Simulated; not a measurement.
We look at the energy of the reaction as written. Reaction: cell B → cell A + 1/2 H2 (gas). Negative: the products are lower in energy.

Cell A: a slab of Al2O3 (corundum, R-3c) cut along (0001), 88 atoms, hexagonal cell of 9.62 Å (80.1 Å²), symmetry P1 within 0.02 Å, 8.1 Å thick under 17 Å of vacuum, in-plane vectors held at the crystal's; planes from bottom to top: Al4O12 | Al8 | O12 | Al8 | O12 | Al8 | H5O12 | H6 | N; added, foreign or displaced atoms, above the top plane and within the planes: four times Al bound to 3 O at 1.70 Å; seven times H bound to 1 O at 0.97 Å; four times H bound to 1 O at 0.98 Å; N bound to 1 O at 1.28 Å; spin state with PBE: net moment 0.0 μB a cell, k-point mesh 3×3×1. The O–N group resembles NO⁻, whose free ion is a triplet; a triplet of cell A may lie lower and is not compared here, so the reaction energies are for the state without net moment.
```
CELL_PARAMETERS angstrom
      9.61749     0.00000     0.00000
     -4.80874     8.32899     0.00000
      0.00000     0.00000    24.75195
ATOMIC_POSITIONS crystal
  Al 0.16219 0.33041 0.58732
  Al 0.16719 0.33218 0.35435
  Al 0.00067 0.99910 0.39393
  Al 0.16743 0.33233 0.48162
  Al 0.99959 0.99840 0.50067
  Al 0.33399 0.16585 0.40461
  Al 0.33861 0.17328 0.57035
  O  0.49043 0.16922 0.61964
  O  0.32125 0.31338 0.62209
  O  0.17645 0.99524 0.62788
  O  0.17216 0.15778 0.35826
  O  0.34157 0.01152 0.35833
  O  0.48810 0.32742 0.35798
  O  0.01137 0.33128 0.53548
  O  0.15571 0.99839 0.44610
  O  0.16550 0.17538 0.53573
  O  0.00190 0.15542 0.44585
  O  0.32125 0.48309 0.53532
  O  0.34445 0.34355 0.44565
  Al 0.17106 0.82501 0.58510
  Al 0.16743 0.83249 0.35337
  Al 0.00064 0.49907 0.39383
  Al 0.16673 0.83221 0.48074
  Al 0.00049 0.49814 0.50055
  Al 0.33409 0.66575 0.40493
  Al 0.33991 0.66294 0.57383
  O  0.49667 0.67342 0.62219
  O  0.33363 0.82063 0.62112
  O  0.18884 0.50655 0.62389
  O  0.17234 0.65836 0.35850
  O  0.34142 0.51168 0.35824
  O  0.48769 0.82769 0.35851
  O  0.01609 0.83304 0.53647
  O  0.15589 0.49828 0.44599
  O  0.16845 0.67620 0.53528
  O  0.00115 0.65489 0.44600
  O  0.31953 0.98689 0.53636
  O  0.34459 0.84437 0.44623
  Al 0.66528 0.33274 0.58646
  Al 0.66755 0.33280 0.35356
  Al 0.50072 0.99948 0.39407
  Al 0.66773 0.33261 0.48103
  Al 0.50038 0.99829 0.50091
  Al 0.83401 0.16572 0.40489
  Al 0.82964 0.16454 0.57391
  O  0.98937 0.16740 0.62231
  O  0.81890 0.31621 0.62428
  O  0.68183 0.00675 0.62196
  O  0.67218 0.15849 0.35844
  O  0.84164 0.01173 0.35843
  O  0.98803 0.32751 0.35835
  O  0.51448 0.33502 0.53433
  O  0.65596 0.99866 0.44580
  O  0.66564 0.17911 0.53485
  O  0.50033 0.15457 0.44604
  O  0.82286 0.48866 0.53539
  O  0.84512 0.34425 0.44589
  Al 0.66867 0.83299 0.58814
  Al 0.66703 0.83271 0.35450
  Al 0.50072 0.49906 0.39345
  Al 0.66772 0.83325 0.48216
  Al 0.50180 0.50139 0.49989
  Al 0.83391 0.66584 0.40464
  Al 0.83386 0.66809 0.57252
  O  0.99961 0.66669 0.62415
  O  0.82877 0.81673 0.62288
  O  0.67857 0.50850 0.62062
  O  0.67242 0.65852 0.35812
  O  0.84199 0.51189 0.35814
  O  0.98840 0.82764 0.35831
  O  0.51264 0.83146 0.53455
  O  0.65609 0.49818 0.44533
  O  0.66897 0.67873 0.53428
  O  0.50166 0.65508 0.44569
  O  0.82217 0.98712 0.53509
  O  0.84548 0.84408 0.44599
  H  0.46864 0.17724 0.65733
  H  0.28788 0.26119 0.65726
  H  0.49811 0.57336 0.62670
  H  0.32129 0.77945 0.65752
  H  0.10485 0.53192 0.63091
  H  0.95890 0.18778 0.65747
  H  0.90529 0.42707 0.62665
  H  0.57846 0.00204 0.62583
  H  0.98519 0.70967 0.65794
  H  0.92047 0.92529 0.62617
  H  0.70859 0.52999 0.65819
  N  0.19219 0.01435 0.67916
```

Cell B: a slab of Al2O3 (corundum, R-3c) cut along (0001), 89 atoms, hexagonal cell of 9.62 Å (80.1 Å²), symmetry P1 within 0.02 Å, 9.4 Å thick under 17 Å of vacuum, in-plane vectors held at the crystal's; planes from bottom to top: Al4O12 | Al8 | O12 | Al4 × 2 | O12 | Al8 | H5O12 | H7 | N, its two faces unlike (dipole correction applied); added, foreign or displaced atoms, above the top plane and within the planes: four times Al bound to 3 O at 1.70 Å; three times H bound to 1 O at 0.98 Å; seven times H bound to 1 O at 0.97 Å; two times H bound to 1 O at 0.96 Å; N with no bond to the solid, its nearest O at 2.87 Å and an H nearer still; spin state with PBE: net moment 3.0 μB a cell, k-point mesh 3×3×1.
```xyz
89
Lattice="9.6175 0.0000 0.0000 -4.8087 8.3290 0.0000 0.0000 0.0000 26.1382" Properties=species:S:1:pos:R:3 pbc="T T T"
Al    -0.0963     2.7581    14.5049
Al    -0.0723     2.7970     8.7568
Al    -0.0712     0.0186     9.7477
Al    -0.0721     2.7959    11.9118
Al    -0.0768     0.0211    12.3883
Al     2.3328     1.4080    10.0205
Al     2.3539     1.4358    14.1747
O      3.8340     1.4802    15.4178
O      1.5241     2.7590    15.3778
O      1.6146     0.1201    15.4125
O      0.8129     1.3459     8.8707
O      3.1474     0.1241     8.8700
O      3.0353     2.7554     8.8716
O     -1.5633     2.7910    13.2558
O      1.4225     0.0125    11.0327
O      0.6837     1.5104    13.2396
O     -0.8160     1.3171    11.0399
O      0.6537     4.0743    13.2563
O      1.5813     2.8935    11.0419
Al    -2.5102     7.0007    14.5107
Al    -2.4766     6.9607     8.7599
Al    -2.4770     4.1850     9.7485
Al    -2.4766     6.9616    11.9104
Al    -2.4776     4.1805    12.3878
Al    -0.0717     5.5728    10.0214
Al    -0.0877     5.5757    14.1663
O      1.3722     5.5996    15.4357
O     -0.8840     6.8803    15.3587
O     -0.8869     4.1923    15.4265
O     -1.5905     5.5091     8.8703
O      0.7426     4.2886     8.8745
O      0.6327     6.9186     8.8714
O     -3.9653     6.9731    13.2554
O     -0.9823     4.1784    11.0395
O     -1.7429     5.6745    13.2522
O     -3.2200     5.4844    11.0373
O     -1.7383     8.2497    13.2399
O     -0.8248     7.0554    11.0375
Al     4.7622     2.7978    14.5391
Al     4.7358     2.7964     8.7700
Al     4.7372     0.0197     9.7496
Al     4.7370     2.7975    11.9251
Al     4.7377     0.0207    12.3890
Al     7.1403     1.4074    10.0220
Al     7.1380     1.3675    14.1915
O      8.6458     1.4403    15.4151
O      6.3369     2.5869    15.4446
O      6.3901     0.0389    15.3916
O      5.6225     1.3448     8.8715
O      7.9559     0.1253     8.8707
O      7.8459     2.7553     8.8715
O      3.2623     2.8165    13.2577
O      6.2323     0.0117    11.0368
O      5.4797     1.5072    13.2467
O      3.9931     1.3202    11.0386
O      5.4891     4.0891    13.2570
O      6.3876     2.8932    11.0391
Al     2.2951     6.9193    14.5396
Al     2.3328     6.9612     8.7668
Al     2.3334     4.1841     9.7538
Al     2.3358     6.9615    11.9244
Al     2.3291     4.1863    12.3949
Al     4.7364     5.5719    10.0203
Al     4.7434     5.5769    14.1933
O      6.2301     5.7033    15.4652
O      3.9246     6.8776    15.3840
O      4.0619     4.2399    15.4350
O      3.2165     5.5084     8.8725
O      5.5513     4.2892     8.8697
O      5.4407     6.9190     8.8666
O      0.8432     6.9564    13.2484
O      3.8307     4.1784    11.0387
O      3.0746     5.6626    13.2633
O      1.5898     5.4813    11.0451
O      3.0713     8.2249    13.2437
O      3.9844     7.0534    11.0368
H      4.3648     0.6556    15.4523
H      1.5733     2.4161    16.2793
H     -2.7230     8.5770    16.2501
H      1.8596     4.7478    15.4637
H     -0.7806     6.6438    16.2875
H     -0.4218     4.3457    16.2641
H     -0.4589     0.6065    15.4569
H      7.0168     3.2449    15.6642
H      1.9459     8.6367    16.2469
H     -2.7447     4.9720    15.4900
H      3.9844     6.5755    16.2984
H      4.5328     4.3589    16.2728
N     -1.2610     9.0830    18.1835
```

Reference: an isolated H2 molecule (singlet) in a box of 11 × 11 × 13 Å.

Plane-wave PAW calculations with the program, its default PAW set, cutoff 420 eV, 500 eV for r2SCAN. The structures are at rest with PBE, within the held lattices; other levels are single points on them. HSE06 runs on coarser k-point meshes, mended by the PBE difference between the two meshes. Neutral cells; Fermi-Dirac smearing of at most 0.05 eV in the solids, energies taken to zero width. The lattices are those relaxed with PBE, so at other levels the solids can be strained, which adds to the spread. Larger cells are relaxed from a start prepared with the learned potential CHGNet, on a coarser mesh till forces fall under 0.03 eV/Å, which some starts already meet. A dispersion term (D3(BJ), or D4 for r2SCAN) was computed beside these levels and is taken off wherever the name lacks it. The PAW files were made for PBE and serve at the other functionals too. Space groups of crystals are read within 0.01 Å. No zero-point or thermal terms. Cells are local rest points, mostly with their start's symmetry. Spin states are those reached from the starting moments, not proven ground states. Values are for these cell sizes.

Problem. Estimate the value that HSE06 returns for this input.

Solution. -0.24 eV, for cell B → cell A + 1/2 H2 (gas).

Problem. What do the other levels give, and how wide is the spread?

Solution. 
| Level | value (eV) | less HSE06 |
|---|---|---|
| PBE | -0.63 | -0.39 |
| r2SCAN | -0.22 | 0.02 |

The levels shown span 0.41 eV, from PBE (-0.63) to r2SCAN (-0.22).
